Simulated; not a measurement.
Band offset of LiBr/NaCl (110) on LiBr by the potential line-up, from a (110) superlattice of 7 layers of LiBr and 7 of NaCl (both in the rock salt type), in-plane lattice that of LiBr; the cell holds Li7Br7Na7Cl7. Offsets are the edge of NaCl less that of LiBr.

Values marked by level come from PBE (plane waves to 420 eV, PAW); HSE06 (plane waves to 420 eV, PAW); HSE06 with spin-orbit coupling (plane waves to 420 eV, PAW). Geometries and values that name no level are of the first. Values not marked SOC have no spin–orbit coupling; PBE gaps are too small against experiment. Its k-point mesh 6×5×1, Fermi–Dirac width 0.01 eV. HSE06 ran on meshes of its own (5×4×5, 4×3×1); its edges and gaps are taken over the mesh and over extra points off it, mostly where PBE has its edges.

```tsv
quantity (eV)	LiBr	NaCl
valence edge over the bulk's mean potential (HSE06)	-0.120	-1.787
conduction edge over the same (HSE06)	6.011	4.614
```

In the superlattice the mean electrostatic potential energy in NaCl lies +0.485 eV against that in LiBr (PBE).

Work out the offsets and the type of alignment.

Valence: -1.787 − (-0.120) + (+0.485) = -1.18 eV. Conduction: 4.614 − (6.011) + (+0.485) = -0.91 eV. The junction is type II (staggered).
